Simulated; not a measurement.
## PtS: stress against strain

PtS (P4_2/mmc, 18.318 Å³/atom and stress up to 0.01 GPa in the relaxed cell, c along z) under an equal strain ε in the (001) plane with the normal axis free, as in a coherent film. PBEsol in a plane-wave DFT program (PAW, default set), 420 eV, 10×10×6 Γ-centred mesh, Fermi-Dirac smearing 0.05 eV; ions are relaxed, or left where forces stay under 0.02 eV/Å, within the symmetry of each cell. Stress is positive for a compressed cell.

Here s stands for strain and y for stress xx.

| strain (%) | stress xx (GPa) |
|---|---|
| -1.20 | 1.90 |
| -0.60 | 0.94 |
| 0.00 | -0.01 |
| 0.60 | -0.96 |
| 1.20 | -1.89 |
| 3.00 | ? |

Problem. Using a straight line, estimate the missing y at s = 3.00 from the other rows, showing the fit.

Solution. Means: s 0, y -0.004. About the means, the sum of products is -5.6880 and the sum of squares of s is 3.6000; the slope is their ratio. Least squares gives y = -0.004 - 1.5800·s. Residuals (row less fit): 0.008, -0.004, -0.006, -0.008, 0.010; standard error 0.010 (degrees of freedom: 3). The slope gives the biaxial elastic modulus of this plane = 158.0 ± 0.5 GPa (± standard error of the fit, which holds the terms cut off). At the withheld row, y = -0.004 - 1.5800 × 3.0 = -4.744 GPa. The calculation gives -4.66 GPa, 0.084 GPa above the prediction (1.3 % of the range of y in the table). The row lies outside the fitted rows, so this is an extrapolation. From the scatter of the fitted rows alone, a prediction at this place has a standard error of 0.019 GPa, so the miss is 4.4 times that.

A polynomial of degree 2 through the 10 other runs of the series gives -4.66 there, so most of the miss is curvature that the fit leaves out. The start is a measured cell from the literature; how it stands against other phases or cation orders wasn't checked. Spin-orbit coupling is left out, which can shift these values for the heavy elements here. Rows are the converged runs of the series near zero and its far end; series whose fitted rows scatter by over a few per cent of the range, as at a crossing or softening among them, aren't shown in this form, nor equations of state whose B0' disagrees with the runs' pressures. Most that stay on the fit to the last digits aren't either.
